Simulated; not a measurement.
Structures of equal composition on the (111) surface of fcc Ag: a layer of Os in place of the second plane; a layer of Os in place of the third plane. The slabs share one bottom face, and each structure is named by its start. These are constructed structures in small cells; real faces may alloy, dewet or reconstruct in larger ones, and not all known structures of the face are among them. Slabs of about 12 Å, Fermi-Dirac smearing of 0.1 eV. Bottom of the slabs: a bare face, its two planes held. Relaxed from the named starts with such symmetry as they have, on meshes of like density; energies extrapolated to zero smearing; spin only where a row says so; no spin-orbit coupling, no U. Brackets mark spin-polarised runs, whose order is one that fits the cell.

Computed with PBE (plane waves to 420 eV, PAW).

Problem. Order them by energy per 1x1 cell (lowest first) at the level PBE.

Solution. a layer of Os in place of the third plane (0.000 eV), a layer of Os in place of the second plane (0.164 eV)
